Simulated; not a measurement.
A self-consistent single point of YbCdNi4 (F-43m, 6 atoms in the cell) with the unnamed code

Level of theory: LDA (PW92), PAW files made with PBE (plane waves; the unnamed code).

Input:

Unnamed-code input:
```yaml
crystal:
  lattice:
    - [-2.44150500, 2.44150500, 3.45281500]
    - [2.44150500, -2.44150500, 3.45281500]
    - [2.44150500, 2.44150500, -3.45281500]
  atoms:
    - { symbol: Yb, position: [0.25000000, 0.75000000, 0.50000000] }
    - { symbol: Cd, position: [0.00000000, 0.00000000, 0.00000000] }
    - { symbol: Ni, position: [0.12515000, 0.37505000, 0.75010000] }
    - { symbol: Ni, position: [0.62495000, 0.37505000, 0.24990000] }
    - { symbol: Ni, position: [0.62495000, 0.87485000, 0.24990000] }
    - { symbol: Ni, position: [0.62495000, 0.37505000, 0.75010000] }
kpoints:
  mp_grid: { grid: [8, 8, 8] }
hamiltonian:
  xc: lda
  pseudopotentials: { paw: { folder: ./paw }, kind: paw }
scf:
  occupations: { method: gaussian, width: 0.0073 Ry }
output:
  forces: true
  eigenvalues: true
  stress: true
```

Output, abridged:

```
WARN crystal.lattice misses the space group found at crystal.symmetry.tolerance 1.0e-5 in a digit that the deck types, which is why this is a warning …
WARN basis.ecutwfc = 420 eV, the default
WARN dft: RAYON_NUM_THREADS=1 ignored (pool sized by the plan → 1); use --threads N
Pseudopotentials: kind: paw
Pseudopotential: Yb, paw, valence charge 24
Pseudopotential: Cd, paw, valence charge 20
Pseudopotential: Ni, paw, valence charge 18
Crystal: 6 atoms, lattice volume = 82.328 Å³
Basis set: ecut = 420 eV, 1639 PW (Γ)
Bands: 70, of which v1, the nominal top of the filled ones, is band 58 counted from 1 (57 counted from 0)
Symmetry: 24 space group operations
Space group: F-43m (ITA 216), of the structure as read, at distance tolerance 4.4e-5 Å
k-points: 29 of 512 (time reversal used)
PAW frozen core: Yb, regenerated for the run's functional, and the local potential with it
PAW frozen core: Cd, regenerated for the run's functional, and the local potential with it
PAW frozen core: Ni, regenerated for the run's functional, and the local potential with it
Initial density: superposition of atomic densities (chi_scale 0.1, normalization cell, long waves kept (reshape's long-wave potential 0.00 eV rms))
Initial wavefunctions: pseudopotential atomic-orbital guess
Eigensolver: davidson
Functional: x = slater, c = lda
SCF iter   1: F=—  HF=-44781.116820 eV  |F-HF|=—  |Δ(HF+E_count)|=         —  Δρ=6.04e-1  dr2=2.91e2  ethr=3.10e-3  ⟨swp⟩=5.8  Hψ=8549  notcnv=0  defer=9
all-band conjugate gradients solve this SCF's bands
preconditioner: auto → Kerker (q_TF=auto, 2.889 Å⁻¹)
SCF iter   2: F=—  HF=-44775.331238 eV  |F-HF|=—  |Δ(HF+E_count)|=    5.79e0  Δρ=1.34e-1  dr2=1.50e1  ethr=3.10e-3  ⟨swp⟩=3.1  Hψ=3531  notcnv=0  defer=108
SCF iter   3: F=—  HF=-44774.248467 eV  |F-HF|=—  |Δ(HF+E_count)|=    1.08e0  Δρ=3.06e-2  dr2=6.39e-1  ethr=3.10e-3  ⟨swp⟩=3.1  Hψ=3723  notcnv=0  defer=113
SCF iter   4: F=—  HF=-44774.090936 eV  |F-HF|=—  |Δ(HF+E_count)|=   1.58e-1  Δρ=1.96e-2  dr2=5.93e-1  ethr=5.51e-4  ⟨swp⟩=3.0  Hψ=3854  notcnv=0  defer=113
SCF iter   5: F=—  HF=-44774.048302 eV  |F-HF|=—  |Δ(HF+E_count)|=   4.26e-2  Δρ=1.56e-2  dr2=1.67e-1  ethr=5.11e-4  ⟨swp⟩=2.8  Hψ=2888  notcnv=0  defer=109
SCF iter   6: F=—  HF=-44774.032611 eV  |F-HF|=—  |Δ(HF+E_count)|=   1.57e-2  Δρ=9.17e-3  dr2=6.28e-2  ethr=1.44e-4  ⟨swp⟩=2.3  Hψ=3408  notcnv=0  defer=109
SCF iter   7: F=—  HF=-44774.031422 eV  |F-HF|=—  |Δ(HF+E_count)|=   1.19e-3  Δρ=3.60e-3  dr2=1.04e-2  ethr=5.41e-5  ⟨swp⟩=1.4  Hψ=2133  notcnv=0  defer=109
SCF iter   8: F=—  HF=-44774.029663 eV  |F-HF|=—  |Δ(HF+E_count)|=   1.76e-3  Δρ=1.61e-3  dr2=1.75e-3  ethr=8.95e-6  ⟨swp⟩=2.0  Hψ=3572  notcnv=0  defer=109
SCF iter   9: F=—  HF=-44774.029513 eV  |F-HF|=—  |Δ(HF+E_count)|=   1.50e-4  Δρ=1.03e-3  dr2=7.48e-4  ethr=1.51e-6  ⟨swp⟩=2.0  Hψ=3125  notcnv=0  defer=109
SCF iter  10: F=—  HF=-44774.029477 eV  |F-HF|=—  |Δ(HF+E_count)|=   3.61e-5  Δρ=3.67e-4  dr2=8.23e-5  ethr=6.45e-7  ⟨swp⟩=1.1  Hψ=1925  notcnv=0  defer=109
SCF iter  11: F=—  HF=-44774.029454 eV  |F-HF|=—  |Δ(HF+E_count)|=   2.28e-5  Δρ=9.34e-5  dr2=1.00e-5  ethr=7.09e-8  ⟨swp⟩=2.0  Hψ=2724  notcnv=0  defer=109
SCF iter  12: F=—  HF=-44774.029453 eV  |F-HF|=—  |Δ(HF+E_count)|=   7.67e-7  Δρ=3.69e-5  dr2=1.34e-6  ethr=8.66e-9  ⟨swp⟩=2.0  Hψ=3053  notcnv=0  defer=109
SCF iter  13: F=-44774.029453 eV  HF=-44774.029453 eV  |F-HF|=1.50e-8  |Δ(HF+E_count)|=   4.33e-8  Δρ=3.90e-6  dr2=1.23e-8  ethr=8.62e-11  ⟨swp⟩=13.7  Hψ=14036  notcnv=0
SCF 1 converged in 13 iterations: F = -44774.029453 eV  dr2 = 1.23e-8
SCF converged after 13 iterations
Free energy (F): -44774.029453 eV
Harris-Foulkes:  -44774.029453 eV  (|F-HF|=1.50e-8)
Internal energy: -44773.984569 eV  (E = F + TS)
E sigma→0 (E₀):  -44774.007011 eV
Entropy (-TS):   -0.044884 eV (-7.481 meV/atom)
Fermi energy:    17.443388 eV
--- Per-component energies (eV) ---
  E_band       = -1306.266614
  E_kinetic    = 2166.561720
  E_local      = -19371.102065  (includes V_loc(G=0)·N_el)
  E_nonlocal   = 617.568375
  E_hartree    = 9711.141124
  E_xc         = -772.163297
  E_vxc        = -975.689111  (∫ρ·V_xc dr)
  E_paw        = -17597.654228  (= ΣΔE_a)
  E_vpaw       = -3165.883779  (= ΣTr[D̂ρ^β])
  E_aug_tail   = 0.003251  (compensation charges beyond the density's cutoff)
  E_ewald      = -19533.023577
  E_core_change = 4.684128  (= ΣΔE_core)
  E_smearing   = -0.044884  (= −TS)
  E_closure    = -0.000000  (closes the sum)
  Σ components = -44774.029453   (vs F -44774.029453, Δ=0.00e0)
--- Forces (eV/Å), atoms counted from 1 ---
  atom   1  Yb     0.00000000    -0.00000000     0.00000000
  atom   2  Cd     0.00000000     0.00000000    -0.00000000
  atom   3  Ni     0.00000000    -0.12239152    -0.08654387
  atom   4  Ni     0.00000000     0.12239152    -0.08654387
  atom   5  Ni     0.12239152     0.00000000     0.08654387
  atom   6  Ni    -0.12239152    -0.00000000     0.08654387
  max |Σ_I F_I| component: 6.94e-17 eV/Å
--- Stress (GPa, compression-positive) ---
       -6.535461      -0.000000      -0.000000
       -0.000000      -6.535461       0.000000
       -0.000000       0.000000      -6.535461
  P = ⅓ Tr σ = -6.5355 GPa (-65.355 kbar)
  The stress holds the Pulay correction. Without it, at fixed plane waves, as pw.x and ABINIT print it: P = -6.6001 GPa
--- Band table (eV; the first three rows and the last of 29) ---
  k-point 0: bands = ["-84.7802", "-84.5822", "-84.5507", "-84.5507", "-84.5507", "-45.9031", "-45.9031", "-45.9031", "-45.6739", "-45.4954", "-45.4954", "-45.4954", "-45.3552", "-45.3552", "-45.3204", "-45.3204", "-45.3204", "-45.2748", "-45.2748", [...]
  k-point 1: bands = ["-84.7802", "-84.5810", "-84.5519", "-84.5507", "-84.5507", "-45.9031", "-45.9031", "-45.9031", "-45.6662", "-45.5005", "-45.4926", "-45.4926", "-45.3548", "-45.3522", "-45.3236", "-45.3212", "-45.3212", "-45.2779", "-45.2768", [...]
  k-point 2: bands = ["-84.7802", "-84.5776", "-84.5553", "-84.5507", "-84.5507", "-45.9031", "-45.9031", "-45.9030", "-45.6444", "-45.5163", "-45.4857", "-45.4857", "-45.3535", "-45.3435", "-45.3315", "-45.3237", "-45.3237", "-45.2866", "-45.2814", [...]
  k-point 28: bands = ["-84.7801", "-84.5665", "-84.5664", "-84.5507", "-84.5507", "-45.9032", "-45.9031", "-45.9027", "-45.5762", "-45.5756", "-45.4760", "-45.4760", "-45.3485", "-45.3480", "-45.3294", "-45.3289", "-45.3076", "-45.3073", [...]
```

The run converged in 13 iterations.

The starting cell comes from a database of computed structures (which also holds hypothetical and non-ambient phases and stackings), without a prior relaxation at this level. Spin-orbit coupling is off. Spin polarisation is off. With a pressure of about -7 GPa the cell is away from its equilibrium volume at this level. The unnamed code's pressure includes its estimate of the finite-basis (Pulay) stress.
